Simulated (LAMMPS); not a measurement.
Dislocations in Al (fcc), in cylinders with a held elastic rim. Core energies are taken at a radius of one Burgers vector; start splits are in glide steps.

All values are model results, not measurements: classical force field (static), pair style meam, file AlSiMgCuFe.meam, run in LAMMPS.

```json
[
 {"dislocation": "1/2<110> edge, start split 0, period 5.0 Å", "core energy": "0.17 eV/Å", "K": "41.3 GPa", "ribbon": "4.0 Å"},
 {"dislocation": "1/2<110> edge, start split 3, period 5.0 Å", "core energy": "0.17 eV/Å", "K": "41.4 GPa", "ribbon": "4.0 Å"},
 {"dislocation": "1/2<110> edge, start split 6, period 5.0 Å", "core energy": "0.17 eV/Å", "K": "41.3 GPa", "ribbon": "4.0 Å"}
]
```
